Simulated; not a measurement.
We consider GeIr (Pnma, No. 62), described by r²SCAN-D4 (PAW).

Settings: plane-wave cutoff 500 eV, 8×12×6 k mesh (along the axes of the cell as run), Fermi–Dirac smearing 0.05 eV, no spin polarisation, scalar-relativistic PAW data made under PBE.

Computed at the level's own relaxed cell.

Question: Estimate the equilibrium volume per atom that the calculation returns.

Answer: 
* **equilibrium volume per atom**: 15.49 Å³/atom

The run finds no gap.

Spin–orbit coupling is not included.

Computed values are for the static lattice.

It cost roughly 10 core-minutes of CPU time.

The program is a quantum-chemistry and plane-wave code.
